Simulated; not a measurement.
# Effect of P = 0.7 GPa on LaCoO₃

Take LaCoO3 (an orthorhombic Imma cell of 10 atoms, not the rhombohedral phase found in experiment; ferromagnetic, about 1 μB per Co) as the base.

Modification: a hydrostatic pressure of 0.7 GPa.

All numbers come from PBEsol (PAW, no SOC). k-mesh 8×8×8 (Γ-centred); smearing 0.05 eV (Fermi–Dirac).

The volume per atom drops by 0.04 Å³ (10.89 Å³ → 10.85 Å³) and the shortest interatomic distance falls by 0.003 Å to 1.912 Å. The enthalpy H = E + PV relative to the base's energy amounts to +0.05 eV/atom and the band gap is still zero. The magnetic state remains ferromagnetic.

Final structure:

```
CELL_PARAMETERS angstrom
      4.61024    -2.70857    -0.00057
      4.61024     2.70857    -0.00057
     -3.06869     0.00000     4.34578
ATOMIC_POSITIONS crystal
  La 0.24694 0.75306 0.75000
  La 0.75306 0.24694 0.25000
  Co 0.00000 0.50000 0.00000
  Co 0.50000 0.00000 0.50000
  O  0.31189 0.68811 0.25000
  O  0.68811 0.31189 0.75000
  O  0.21629 0.21641 0.71629
  O  0.78371 0.78359 0.28371
  O  0.78359 0.78371 0.78371
  O  0.21641 0.21629 0.21629
```

The k-mesh was thinned below the usual density for a cell of low symmetry. Relaxations can't break the symmetry they start with, and stability was not tested. No Hubbard U is applied, and the spin state is the run's own (LaCoO3 ferromagnetic); other magnetic states were not compared. The real material is a non-magnetic, low-spin insulator at low temperature, so the metallic ferromagnet here is not its ground state.
